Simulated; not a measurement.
# HfO2 (model structure, started from the tetragonal ZrO2 type, P4₂/nmc, No. 137, 6 atoms in the cell; like a known high-temperature phase): properties by level of theory

```json
[
 {"level (code)": "LDA", "equilibrium lattice constant a (Å)": "3.537", "lattice parameter c (Å)": "5.102", "cohesive energy (eV/atom)": "8.88"},
 {"level (code)": "PBE", "equilibrium lattice constant a (Å)": "3.604", "lattice parameter c (Å)": "5.264", "cohesive energy (eV/atom)": "7.63"},
 {"level (code)": "PBEsol", "equilibrium lattice constant a (Å)": "3.567", "lattice parameter c (Å)": "5.166", "cohesive energy (eV/atom)": "8.13"}
]
```

The program's density-functional and Hartree–Fock values are scalar-relativistic unless marked +SOC, with PAW data made under PBE.

Free atoms are spin-polarised, in the lowest state found; at levels without +SOC their spin–orbit coupling is left out.

A model structure was made by putting elements into a prototype or built by hand; it is no filed structure, need not be a known phase, and can be a saddle point held by its symmetry.

The program is an electronic-structure code.
